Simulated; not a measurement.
**NbP, alloy series**

The parent structure is NbP (space group I4_1md, No. 109; a = 3.3471 Å, c = 11.4268 Å).

The other end (x = 1) is NbSi (space group I4_1md, No. 109; a hypothetical phase, not in the database extracts checked): 17.23 Å³/atom, gap zero; this end may not be an ambient phase.

Si replaces a fraction x of P; each row is one arrangement (x, atoms in the cell, starting space group or random), fully relaxed.

Computed with PBE (plane waves to 420 eV, PAW, spin-orbit coupling left out).

Notes on the quantities. mixing energy: to 0.01 eV only: unlike meshes or grids; against an end that may be hypothetical.

```tsv
change	mixing energy	volume per atom
base	–	16.00 Å³
x(Si) = 0.25, 8 atoms, Pmm2	0.00 eV/atom	16.28 Å³
x(Si) = 0.75, 8 atoms, C2	0.00 eV/atom	16.88 Å³
x(Si) = 0.75, 8 atoms, Cm (arrangement A)	0.00 eV/atom	16.88 Å³
x(Si) = 0.75, 8 atoms, Cm (arrangement B)	-0.01 eV/atom	16.87 Å³
```

These are small ordered cells, not random alloys; other orderings at the same x differ. Stability against distortions was not tested. All final runs are without spin polarisation. An odd electron count without spin: Nb4SiP3 and Nb4Si3P. NbSi and Nb4Si3P have a high density of states at the Fermi level and may be magnetic at this level. The zero or small gap of NbP can change with the level of theory.

The program is an electronic-structure code.
